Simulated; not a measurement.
Take Li₂S in the anti-fluorite structure (space group Fm-3m, No. 225; a = 5.706 Å) as the base. Axes: x, y, z lie along the cube axes.

Computed with DFT with PBE, PAW potentials and a 420 eV plane-wave cutoff, no spin-orbit coupling.

Modification: biaxial strain +1.50 %, plane normal [001], relaxed out of plane (Cartesian); in-plane vectors clamped, the third vector and the atoms free.

Problem. Estimate the effect on the out-of-plane strain and in-plane stress.

Solution. The out-of-plane strain comes out as -0.65 %; the mean in-plane stress (compression positive) is -1.4 GPa.

No phonon test of stability was made.
